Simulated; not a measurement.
Consider ZnO in the wurtzite structure (space group P6_3mc, No. 186; a = 3.2796 Å, c = 5.2933 Å). Axes: x lies along a and z along c of the hexagonal cell.

Method: PBE, no spin-orbit coupling.

One thing is altered: tensor shear ε_xz = −2.23 % (engineering shear γ = -0.0446), atoms relaxed at fixed cell.

### Question
Predict the stress tensor and what it implies for the stiffness.

### Answer
Stress of the strained cell less that of the base (GPa, compression positive):
```
  -0.14    0.00    1.66
   0.00   -0.01    0.00
   1.66    0.00    0.01
```

Then −Δσ/γ with γ = 2ε = -0.0446 gives secant stiffness values (nonlinear terms included at this strain): C55 ≈ 37 GPa.

Whether these cells are dynamically stable was not tested.
